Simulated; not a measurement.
A 119-atom cell of O vacancy (broken-bond start) in corundum, charge +1, off equilibrium (a step of a relaxation). Computed with PBE, PAW (plane waves to 420 eV). 2×2×2 Γ-centred k-points, spin-polarised from a moment of 1 μB. The relaxation began from host sites, with small random moves and one neighbour pushed 0.95 Å away from the vacancy. Other starts of this defect can end lower.

```
119
Lattice="9.618 0.000 0.000 -4.809 8.329 0.000 0.000 0.000 13.125" Properties=species:S:1:pos:R:3 pbc="T T T"
Al     0.074    -0.120     1.805
Al     0.051    -0.065     4.666
Al     0.005    -0.008     8.501
Al     0.003    -0.005    11.171
Al    -0.007     2.772     0.238
Al     0.028     2.856     4.191
Al    -0.001     2.768     6.835
Al     0.006     2.770    10.683
Al     2.394     1.391     2.443
Al     2.417     1.382     6.318
Al     2.409     1.381     8.997
Al     2.412     1.387    12.872
O     -1.664     2.881     9.842
O     -0.730     1.494    12.035
O     -1.458     2.764     5.444
O      1.430     0.009     3.278
O      0.739     1.268     9.840
O      0.721     1.490     5.436
O     -0.735     4.039    12.039
O      1.669     0.110     7.644
O      0.898     1.377     1.128
O      1.472     2.768    12.036
O      0.755     4.053     5.478
O      3.116     0.105     1.098
O      1.673     2.653     7.648
O      3.339    -0.007     9.843
O      1.659     2.891     3.285
O      3.882     1.379     7.652
O      3.132     2.656     1.091
Al    -2.399     4.172     1.934
Al    -2.416     4.167     4.618
Al    -2.401     4.157     8.503
Al    -2.401     4.159    11.178
Al    -2.374     6.926     0.214
Al    -2.387     6.931     4.131
Al    -2.396     6.928     6.818
Al    -2.401     6.933    10.677
Al     0.012     5.554     2.426
Al     0.009     5.560     6.324
Al     0.005     5.547     8.999
Al     0.008     5.544    12.868
O     -3.142     5.440     3.277
O     -4.070     7.049     9.841
O     -3.135     5.661    12.026
O     -3.852     6.906     5.478
O     -0.930     4.160     3.277
O     -1.662     5.431     9.845
O     -1.654     5.656     5.461
O     -3.144     8.213    12.039
O     -0.734     4.272     7.653
O     -1.470     5.546     1.090
O     -0.926     6.935    12.030
O     -1.671     8.210     5.457
O      0.739     4.274     1.094
O     -0.731     6.822     7.654
O      0.936     4.158     9.842
O     -0.736     7.051     3.272
O      1.478     5.549     7.651
O      0.736     6.827     1.091
Al     4.792    -0.008     1.933
Al     4.814    -0.004     4.620
Al     4.817    -0.005     8.502
Al     4.813    -0.004    11.179
Al     4.803     2.773     0.237
Al     4.809     2.762     4.133
Al     4.812     2.768     6.811
Al     4.813     2.771    10.683
Al     7.151     1.389     2.380
Al     7.213     1.393     6.314
Al     7.217     1.380     8.996
Al     7.219     1.379    12.855
O      4.063     1.269     3.276
O      3.142     2.884     9.842
O      4.076     1.495    12.032
O      3.336     2.773     5.466
O      6.282     0.007     3.276
O      5.550     1.270     9.841
O      5.546     1.500     5.463
O      4.075     4.048    12.032
O      6.486     0.111     7.648
O      5.732     1.371     1.081
O      6.284     2.773    12.035
O      5.547     4.045     5.466
O      7.967     0.117     1.109
O      6.488     2.657     7.644
O      8.151    -0.007     9.842
O      6.479     2.883     3.280
O      8.691     1.381     7.649
O      7.957     2.643     1.115
Al     2.397     4.160     1.934
Al     2.424     4.172     4.627
Al     2.408     4.158     8.501
Al     2.407     4.157    11.181
Al     2.399     6.929     0.240
Al     2.413     6.945     4.124
Al     2.411     6.940     6.809
Al     2.408     6.934    10.684
Al     4.799     5.520     2.445
Al     4.814     5.535     6.331
Al     4.813     5.545     9.001
Al     4.814     5.539    12.867
O      1.676     5.441     3.280
O      0.741     7.050     9.841
O      1.675     5.658    12.034
O      0.942     6.943     5.465
O      3.877     4.157     3.284
O      3.146     5.434     9.845
O      3.157     5.679     5.455
O      1.673     8.206    12.032
O      4.075     4.270     7.654
O      3.346     5.558     1.106
O      3.883     6.942    12.043
O      3.159     8.233     5.433
O      5.545     4.266     1.098
O      4.078     6.825     7.647
O      5.746     4.156     9.842
O      4.085     7.103     3.268
O      6.285     5.544     7.660
O      5.560     6.802     1.069
```

Q: Which atoms (counted from 1) feel the largest forces, and how much energy is released by the end of this relaxation?

A: 
```tsv
atom	Fx	Fy	Fz	size (eV/Å)
Al1	-0.77	1.11	0.86	1.60
O119	0.57	-1.03	-0.46	1.27
Al98	0.12	0.06	-0.15	0.20
```
Relaxation lowers the energy by 0.094 eV.
